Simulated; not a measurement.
Consider a 16-atom cell of Zn(S,Se) started in the zinc blende structure, site fractions S 0.375, Se 0.625, short-range order -0.07 in the first shell of the mixed sites (0 is random, a negative value favours unlike neighbours), space group R3m at the end, an ordered arrangement that its symmetry holds. Its start:

```
CELL_PARAMETERS angstrom
     -0.00114     5.63373     5.63373
      5.63373    -0.00114     5.63373
      5.63373     5.63373    -0.00114
ATOMIC_POSITIONS crystal
  Zn 0.99661 0.99661 0.99661
  Zn 0.00381 0.00381 0.50391
  Zn 0.00381 0.50391 0.00381
  Zn 0.00742 0.49274 0.49274
  Zn 0.50391 0.00381 0.00381
  Zn 0.49274 0.00742 0.49274
  Zn 0.49274 0.49274 0.00742
  Zn 0.49992 0.49992 0.49992
  Se 0.12422 0.12422 0.12422
  S  0.12499 0.12499 0.62538
  S  0.12499 0.62538 0.12499
  Se 0.12324 0.62526 0.62526
  S  0.62538 0.12499 0.12499
  Se 0.62526 0.12324 0.62526
  Se 0.62526 0.62526 0.12324
  Se 0.62572 0.62572 0.62572
```

The mixing enthalpy is taken against the end members in the zinc blende type, relaxed in the same cell and mesh.

The numbers are results of PBE (plane waves to 420 eV, PAW), not measurements. Spin–orbit coupling is left out; PBE gaps are too small against experiment. Its k-point mesh 4×4×4, Fermi–Dirac width 0.01 eV.

| end member | weight | volume per atom (Å³) | PBE gap (eV) |
|---|---|---|---|
| ZnS | 0.375 | 20.19 | 2.01 |
| ZnSe | 0.625 | 23.56 | 1.15 |

Problem. Predict the alloy's volume, bond lengths, mixing enthalpy and gap.

Solution. 
- volume per atom = 22.27 Å³
- Se–Zn bonds = 2.465 Å on average, from 2.444 to 2.489 (20)
- S–Zn bonds = 2.391 Å on average, from 2.366 to 2.414 (12)
- mixing enthalpy per site of the mixed sublattice = 22 meV
- departure of the mean lattice parameter from Vegard's line = under 0.15 %, inside the noise of the relaxations
- PBE gap over the mesh and listed points off it = 1.31 eV
- gap bowing from this cell (PBE) = 0.7 eV
